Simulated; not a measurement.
The parent structure is AlP in the zinc blende structure (space group F-43m, No. 216; a = 5.479 Å). Axes: x, y, z lie along the cube axes.

One thing is altered: a pure shear with ε_xz = ε_zx = -0.0101, atoms relaxed at fixed cell.

Levels (PAW): r2SCAN (500 eV, without spin-orbit coupling); HSE06+SOC (420 eV, spin-orbit coupling included).

The geometry is relaxed with r2SCAN.

```
Property                                      Value
----------------------------  ---------------------
r2SCAN valence-band top at Γ  0.00, -0.09, -0.17 eV
r2SCAN band gap                             1.81 eV
```

With HSE06+SOC at the same geometry, the valence-band top at Γ (three highest Kramers pairs, from the VBM) goes from 0.00, -0.09, -0.17 eV to 0.00, -0.09, -0.18 eV; the band gap goes up by 0.353 eV, from 1.81 eV to 2.17 eV.

Single points use the geometry relaxed with r2SCAN. The hybrid gap comes from the SCF mesh plus the semilocal run's edge points and a few special points and is an upper bound. The spin-orbit shifts are approximate. The cells carry an imposed strain or load. Stability against distortions was not tested.
